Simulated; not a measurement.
**Mo3Te4 (space group R-3, No. 148)**

```cif
data_Mo6Te8
_chemical_formula_sum 'Te8 Mo6'
_space_group_name_H-M_alt 'P 1'
_space_group_IT_number 1
_cell_length_a 7.02319
_cell_length_b 7.02319
_cell_length_c 7.02319
_cell_angle_alpha 92.024
_cell_angle_beta 92.024
_cell_angle_gamma 92.024
loop_
_space_group_symop_operation_xyz
  'x, y, z'
loop_
_atom_site_label
_atom_site_type_symbol
_atom_site_fract_x
_atom_site_fract_y
_atom_site_fract_z
_atom_site_occupancy
Te1 Te 0.28926 0.28926 0.28926 1
Te2 Te 0.71074 0.71074 0.71074 1
Te3 Te 0.87913 0.61752 0.24755 1
Te4 Te 0.12087 0.38248 0.75245 1
Te5 Te 0.24755 0.87913 0.61752 1
Te6 Te 0.75245 0.12087 0.38248 1
Te7 Te 0.61752 0.24755 0.87913 1
Te8 Te 0.38248 0.75245 0.12087 1
Mo1 Mo 0.95422 0.25792 0.08050 1
Mo2 Mo 0.04578 0.74208 0.91950 1
Mo3 Mo 0.08050 0.95422 0.25792 1
Mo4 Mo 0.91950 0.04578 0.74208 1
Mo5 Mo 0.25792 0.08050 0.95422 1
Mo6 Mo 0.74208 0.91950 0.04578 1
```

All numbers come from plane-wave PAW DFT at the PBEsol level (unnamed code 420 eV), no SOC. k-mesh 6×6×6 (Γ-centred); smearing 0.05 eV (Fermi–Dirac).

| Quantity | Value |
|---|---|
| Volume per atom | 24.70 Å³ |
| Density | 7.67 g/cm³ |
| Band gap | zero |
| Total energy | -6042.893 eV/atom (σ→0; compares only within this code and set-up) |

With Te present, leaving out spin-orbit coupling can change the band edges. No phonon test of stability was made. All final runs are without spin polarisation. Mo3Te4 is a metal: its filled and empty bands overlap, with about 0.53 states/eV per atom at the Fermi level.
